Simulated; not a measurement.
```
CELL_PARAMETERS angstrom
     -5.61796     5.61794     5.61949
      5.61863    -5.61892     5.62115
      5.62069     5.62165    -5.62048
ATOMIC_POSITIONS crystal
  Al 0.99766 0.24821 0.74945
  Ga 0.00176 0.49357 0.49966
  Al 0.00720 0.75701 0.25074
  Ga 0.24763 0.00511 0.75002
  Ga 0.99455 0.99393 0.99246
  Al 0.24410 0.24474 0.50007
  Ga 0.24907 0.49877 0.24279
  Al 0.50619 0.75539 0.75722
  Ga 0.24468 0.74406 0.00032
  Al 0.50114 0.00957 0.50777
  Ga 0.49871 0.24880 0.24168
  Al 0.75604 0.49862 0.75798
  Ga 0.49393 0.49464 0.00044
  Ga 0.75869 0.75823 0.50685
  Ga 0.75551 0.00567 0.24922
  Ga 0.74403 0.24406 0.99328
  P  0.24544 0.49534 0.99530
  As 0.25085 0.75194 0.75190
  P  0.25001 0.00203 0.50190
  P  0.49785 0.24807 0.99592
  As 0.24681 0.24659 0.24741
  As 0.50005 0.49818 0.75064
  As 0.50142 0.75415 0.50195
  P  0.75166 0.00159 0.99971
  As 0.50020 0.00011 0.25095
  P  0.75216 0.25002 0.75172
  As 0.75129 0.49961 0.50232
  P  0.99971 0.74975 0.00008
  As 0.75216 0.75113 0.24937
  P  0.00166 0.00433 0.75203
  P  0.00005 0.24762 0.50226
  As 0.99781 0.49916 0.24661
```

The mixing enthalpy is taken against the end members in the zinc blende type, relaxed in the same cell and mesh, weighted by the products of the site fractions.

These are PBE (plane waves to 420 eV, PAW) values and carry that method's errors. Spin–orbit coupling is left out; PBE gaps are too small against experiment. Its k-point mesh 3×3×3, Fermi–Dirac width 0.01 eV.

Problem. Give the composition and order of this alloy cell, and its volume, bond lengths, mixing enthalpy and gap.

Solution. A 32-atom cell of (Al,Ga)(P,As) started in the zinc blende structure, site fractions Al 0.375, Ga 0.625, P 0.500, As 0.500, short-range order -0.07 among the nearest mixed sites of the first mixed sublattice (0 is random, a negative value favours unlike neighbours), space group P1 at the end.
The volume per atom is 22.19 Å³, the As–Ga bonds (within 1.22 times the sum of covalent radii) comes out as 2.470 Å on average, from 2.457 to 2.489 (21) and the Ga–P bonds (within 1.22 times the sum of covalent radii) comes out as 2.402 Å on average, from 2.383 to 2.419 (19). The Al–P bonds (within 1.22 times the sum of covalent radii) is 2.395 Å on average, from 2.383 to 2.413 (13) and the Al–As bonds (within 1.22 times the sum of covalent radii) comes out as 2.467 Å on average, from 2.457 to 2.477 (11). The mixing enthalpy per site of the first mixed sublattice is 16 meV. The departure of the mean lattice parameter from Vegard's line comes out as under 0.15 %, inside the noise of the relaxations and the PBE gap over the mesh and listed points off it comes out as 1.32 eV.
